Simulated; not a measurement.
```xyz
6
Lattice="3.3720 0.0000 0.0000 -1.6860 2.9202 0.0000 0.0000 0.0000 27.3200" Properties=species:S:1:pos:R:3 pbc="T T T"
S      1.6860     0.9734     9.0762
Ti     0.0000     0.0000    10.5036
S      0.0000     1.9468    11.9324
Se     0.0000     0.0000    14.8673
Ta     0.0000     1.9468    16.5599
Se     0.0000     0.0000    18.2706
```

Calculation: PBE+D3(BJ) (plane waves to 420 eV, PAW). Spin–orbit coupling is left out; the runs are not spin-polarised. Its k-point mesh 15×15×1, Fermi–Dirac width 0.05 eV. A dipole correction is on.

Problem. Name the layers and their stacking, and give its binding.

Solution. TaSe2 (1×1) on TiS2 (1×1), started at antiparallel, shifted by (2/3,1/3) (TiS2 octahedral (1T); TaSe2 trigonal-prismatic (1H); facing atoms over hollows or bridges; layers strained to one cell).
step of the vacuum level across the stack (top less bottom): -0.38 eV
in-plane strain of TaSe2 against the same sheet relaxed alone: -1.9 %
interaction energy of the frozen layers: -32.4 meV/Å²
interaction energy without the D3 term at this geometry: +4.2 meV/Å²
work functions of the lower and upper faces: 5.74 and 5.36 eV
